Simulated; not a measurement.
System: interstitial H in monoclinic ZrO2 strained by +1.5 % along x and y, z held (charge state -1). Level of theory: PBE, PAW (plane waves to 420 eV).

Settings: 96 host sites, the strained lattice (strain from the relaxed PBE one, atoms relaxed), the Γ point alone, smearing 0.01 eV, spin-restricted, no image-charge correction. Energies are static. The charge state is imposed; whether it is stable for some Fermi level was not computed. Sites that were not tried may lie lower. At one site or more, about 1.0 electron(s) of the cell lie at energies of the host's conduction band, so they may not be on the defect.

Barriers: single points on a 2×2×2 k-point mesh shifted by half a step at the bands' geometries (they differ from the bands' own by up to 0.13 eV, and are uncertain by about as much).

A. one H atom jumps by itself; the atom moves 2.02 Å along (-0.33, 0.11, -0.23) of the unit cell; the moving atom starts with neighbours O at 2.17, O at 2.19, O at 2.21, O at 2.28; Zr at 2.02, Zr at 2.04, Zr at 2.45 Å and ends with O at 0.98, O at 2.10 Å; saddle order not checked.
B. one H atom jumps by itself; the atom moves 2.88 Å along (-0.52, -0.12, -0.22) of the unit cell; the moving atom starts with neighbours O at 2.17, O at 2.19, O at 2.21, O at 2.28; Zr at 2.02, Zr at 2.04, Zr at 2.45 Å and ends with O at 2.17, O at 2.19, O at 2.21, O at 2.28; Zr at 2.02, Zr at 2.04, Zr at 2.45 Å; saddle order not checked, on a symmetry element.

A band can be held on a symmetry element, so unchecked saddle points there may be too high.

Rank these by forward barrier (lowest first), as PBE, PAW gives it.

B (0.48 eV), A (2.35 eV)
